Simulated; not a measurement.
A computed series for ZrC: response to strain

The reference is ZrC in the rock salt structure (space group Fm-3m, No. 225; a = 4.709 Å; relaxed with 0.1 eV smearing). Axes: x, y, z lie along the cube axes.

Strains are applied to the cell and any free atomic positions relax.

Calculations: Kohn–Sham DFT with the PBE functional, run with PAW and 420 eV plane waves, no SOC.

Candidates:
(a) uniaxial strain ε_zz = −2.50 %
(b) uniaxial strain ε_zz = +2.00 %
(c) uniaxial strain ε_zz = −3.00 %
(d) uniaxial strain ε_zz = −1.50 %

Notes on the quantities. energy relative to the base: free energy F.

**Question.** Order them by energy relative to the base, highest first.

**Answer.** (c) uniaxial strain ε_zz = −3.00 % (+19 meV/atom), (a) uniaxial strain ε_zz = −2.50 % (+13 meV/atom), (b) uniaxial strain ε_zz = +2.00 % (+7.0 meV/atom), (d) uniaxial strain ε_zz = −1.50 % (+4.5 meV/atom)

No phonon test of stability was made. All final runs are without spin polarisation.
